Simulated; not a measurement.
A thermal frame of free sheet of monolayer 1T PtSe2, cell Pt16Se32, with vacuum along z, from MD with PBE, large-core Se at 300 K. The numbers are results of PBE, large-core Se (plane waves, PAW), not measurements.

plane-wave cutoff: 420 eV
k-points: Γ only
Fermi-Dirac width: 0.050 eV
spin: not polarised; no spin-orbit coupling

A check of the k-sampling: on the last frame of the same run a denser mesh moved the PBE, large-core Se forces by 0.029 eV/Å rms and the free energy by -17 meV/atom.

```xyz
48
Lattice="14.9934 0.0000 0.0000 -7.4967 12.9846 0.0000 0.0000 0.0000 15.6159" Properties=species:S:1:pos:R:3 pbc="T T T"
Se     0.2391     2.2422     9.3817
Se     1.9636     1.3064     6.6791
Pt     0.1961     0.2084     7.9374
Se    -1.7999     5.7550     9.3215
Se     0.0854     4.5167     6.7461
Pt    -1.7386     3.4817     8.1286
Se    -3.5942     8.8328     9.2543
Se    -1.8671     7.7455     6.5645
Pt    -3.5983     6.7343     7.9359
Se    -5.4024    12.1374     9.3204
Se    -3.6149    11.0764     6.5442
Pt    -5.4804     9.9208     8.0154
Se     3.8868     2.3462     9.2502
Se     5.7037     1.4521     6.6318
Pt     3.9007     0.1798     7.9489
Se     1.8657     5.6432     9.3205
Se     3.6338     4.5411     6.6471
Pt     1.8895     3.4568     7.9571
Se     0.0950     8.7740     9.1273
Se     2.0953     7.7759     6.5698
Pt     0.1812     6.7258     7.8708
Se    -1.8061    11.9804     9.2295
Se     0.1894    11.0224     6.5773
Pt    -1.7511     9.9262     7.8149
Se     7.5514     2.2521     9.2962
Se     9.4499     1.3161     6.7983
Pt     7.5500     0.1300     7.8631
Se     5.6810     5.5556     9.4103
Se     7.5279     4.6005     6.7885
Pt     5.7276     3.4848     7.9396
Se     3.9209     8.9126     9.2718
Se     5.7341     7.7799     6.7163
Pt     3.7751     6.6742     8.0395
Se     1.9672    12.1324     9.3572
Se     3.8973    11.1229     6.6587
Pt     2.0527     9.9912     7.9187
Se    11.3099     2.3658     9.5226
Se    13.2394     1.3115     6.9234
Pt    11.4122     0.3275     8.1255
Se     9.4408     5.6574     9.3717
Se    11.2727     4.5178     6.8387
Pt     9.4394     3.4276     8.0800
Se     7.5982     8.8420     9.3779
Se     9.5274     7.7877     6.6059
Pt     7.5404     6.6869     7.9361
Se     5.8198    12.0235     9.3184
Se     7.7084    11.0065     6.5901
Pt     5.7588     9.8704     7.9537
```

Q: Give the forces on all atoms (eV/Å), the Kohn-Sham gap at the supercell's Γ point.

A: 
```csv
atom,Fx Fy Fz
Se1,-0.747 0.618 -0.068
Se2,0.625 -0.009 -0.516
Pt3,-0.598 -1.125 1.228
Se4,0.768 -0.310 -0.218
Se5,-0.758 -0.076 -0.727
Pt6,-0.432 0.052 0.646
Se7,0.182 0.520 -0.111
Se8,1.119 0.111 -0.483
Pt9,-1.429 -0.676 0.848
Se10,-0.333 -0.533 -0.405
Se11,-0.384 -0.391 0.512
Pt12,0.073 0.329 -0.473
Se13,-0.369 0.176 0.084
Se14,0.115 -1.373 -0.537
Pt15,-0.337 0.756 -0.456
Se16,0.399 -0.242 -0.091
Se17,1.272 0.397 0.024
Pt18,1.172 -0.561 1.313
Se19,0.352 1.351 0.310
Se20,-0.314 0.332 0.386
Pt21,-1.407 -0.429 -0.245
Se22,0.531 0.378 -0.340
Se23,-0.269 -0.345 -0.259
Pt24,-0.025 -0.310 0.444
Se25,-0.355 0.326 -0.243
Se26,0.607 -0.103 -0.561
Pt27,0.411 0.875 1.470
Se28,0.013 0.534 -0.741
Se29,0.882 -0.792 -1.253
Pt30,-1.049 -0.079 1.200
Se31,-0.520 -0.422 0.133
Se32,-0.735 -0.619 -0.561
Pt33,0.961 0.146 -0.167
Se34,-0.249 -0.263 -0.727
Se35,0.316 0.115 0.355
Pt36,-0.416 -0.373 0.390
Se37,0.273 0.541 -0.471
Se38,0.212 0.610 -1.237
Pt39,-0.888 -1.886 0.080
Se40,0.047 0.053 -0.503
Se41,0.741 -0.436 -0.519
Pt42,-0.293 0.514 0.683
Se43,0.235 0.027 -0.769
Se44,-0.615 0.082 0.428
Pt45,1.019 0.732 1.822
Se46,0.085 0.367 -0.206
Se47,-0.281 -0.163 0.546
Pt48,0.395 1.574 -0.015
```
- Kohn-Sham gap at the supercell's Γ point = 1.02 eV
